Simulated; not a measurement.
**BeTe under a change: biaxial strain −2.08 %, plane normal [111], relaxed out of plane**

Take BeTe in the zinc blende structure (space group F-43m, No. 216; a = 5.6635 Å) as the base. Axes: x, y, z lie along the cube axes.

It is then changed as follows: compressive biaxial strain of 2.08 % in the plane normal to [111], as in epitaxy on a mismatched substrate; the out-of-plane cell vector and the atoms relax.

Level of theory: Kohn–Sham DFT with the PBE functional, run with PAW and 420 eV plane waves, scalar-relativistic without spin-orbit coupling. Γ-centred 10×10×10 mesh, Fermi–Dirac width 0.05 eV.

The volume per atom drops by 0.754 Å³, from 22.71 Å³ to 21.95 Å³ and the space group becomes R3m (No. 160) (base: F-43m (No. 216)). The shortest interatomic distance shrinks by 0.035 Å to 2.417 Å and the energy increases by 8.8 meV/atom. The band gap decreases by 0.19 eV to 1.84 eV and the gap character comes out as indirect, Γ → F. The valence-band top at Γ (three highest levels, from the VBM) becomes 0.00, 0.00, -0.25 eV (base: 0.00, 0.00, 0.00 eV) and the valley order (the lowest conduction-band minima on the path, energy above the VBM, named in the base's zone) goes from X along ⟨100⟩ 2.03 eV; L along ⟨111⟩ 3.04 eV to X along [100] 1.84 eV; L along [1-11] 2.96 eV; Γ 3.24 eV; L along [111] 3.29 eV. The out-of-plane strain comes out as +0.83 % and the ratio −ε⊥/ε∥ amounts to 0.40. The mean in-plane stress (compression positive) amounts to +3.1 GPa.

Spin-orbit coupling, missing from the scalar runs, can matter with Te. Stability against distortions was not tested. Labels are those of the standard path for the cell's own space group.
